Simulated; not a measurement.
Take KBr in the rock salt structure (space group Fm-3m, No. 225; a = 6.705 Å) as the base. Axes: x, y, z lie along the cube axes.

All numbers come from Kohn–Sham DFT with the PBE functional, run with PAW and 420 eV plane waves, without spin-orbit coupling.

Base values:

| Property | Value |
|---|---|
| Shortest interatomic distance | 3.353 Å |
| Band gap | 4.31 eV |

Now apply this change: tensile biaxial strain of 1.00 % in the plane normal to [001], as in epitaxy on a mismatched substrate; the out-of-plane cell vector and the atoms relax.

**Question.** What does the calculation give for the shortest interatomic distance after the change?

**Answer.** The shortest interatomic distance falls by 0.011 Å, from 3.353 Å to 3.342 Å.

**Question.** Predict the new energy relative to the base.

**Answer.** The energy goes up by 0.8 meV/atom.

**Question.** What happens to the band gap?

**Answer.** The band gap falls by 0.04 eV, from 4.31 eV to 4.27 eV.

**Question.** Estimate the effect on the in-plane stress.

**Answer.** The mean in-plane stress (compression positive) comes out as -0.3 GPa.

No phonon test of stability was made.
